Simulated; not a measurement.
Base system: a 20-atom supercell of LiTaO3 (space group R3c, No. 161) at its relaxed geometry.

```
CELL_PARAMETERS angstrom
      5.19181     0.00000     0.00000
      0.00000     5.99498     4.64067
      0.00000    -2.99749     4.64067
ATOMIC_POSITIONS crystal
  Li 0.00000 0.70567 0.41133
  Li 0.50000 0.20567 0.91133
  Li 0.00000 0.20567 0.41133
  Li 0.50000 0.70567 0.91133
  Ta 0.00000 0.98777 0.97555
  Ta 0.50000 0.48777 0.47555
  Ta 0.00000 0.48777 0.97555
  Ta 0.50000 0.98777 0.47555
  O  0.87822 0.74745 0.00882
  O  0.37822 0.24745 0.50882
  O  0.30393 0.56530 0.19097
  O  0.80393 0.06530 0.69097
  O  0.81784 0.44352 0.31275
  O  0.31784 0.94352 0.81275
  O  0.19607 0.56530 0.69097
  O  0.69607 0.06530 0.19097
  O  0.12178 0.24745 0.00882
  O  0.62178 0.74745 0.50882
  O  0.68216 0.44352 0.81275
  O  0.18216 0.94352 0.31275
```

Level of theory: PBE, PAW, cutoff 420 eV, no SOC.

Base values:

```
Quantity               Result
--------------------  -------
Gap of the supercell  3.82 eV
```

Modification: one Li atom is replaced by K, atoms relaxed at fixed cell, starting from a slightly rattled geometry.

Tabulated Pauling electronegativity and covalent radius: Li 0.98, 1.28 Å; K 0.82, 2.03 Å.

Q: How does this affect the gap of the supercell, total moment of the cell and shift of the substituted atom off its lattice site?

A: The gap of the supercell decreases by 0.57 eV to 3.25 eV; the total moment of the cell amounts to 0.0 μB; the shift of the substituted atom off its lattice site amounts to 0.50 Å.

The magnetic state is the one reached from the starting moments; the real material's order can differ, and small cells can't hold many antiferromagnetic ones. The cell is small, so the values are those of an ordered compound at a high defect concentration; dilute-limit values will differ. With Ta present, leaving out spin-orbit coupling can change the band edges. Seeded moments were not kept for K on a Li site. The defect cell is spin-polarised and ends with 0.0 μB.
